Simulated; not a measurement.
C axis length of NbAl₃ (I4/mmm, No. 139; cell taken from a computed entry) at several levels of theory

No measured value is used here.

```tsv
level (code)	value (Å)
LDA	8.510
PBE	8.636
PBEsol	___
r²SCAN	8.578
```

Problem. What belongs in the gaps?

Solution. 
- PBEsol, value (Å): 8.569

LDA, PBE, PBEsol, r²SCAN: the relaxation could not lower the start's symmetry, so the cell can be a saddle point above a distorted one. The program's density-functional and Hartree–Fock values are scalar-relativistic unless marked +SOC, with PAW data made under PBE.
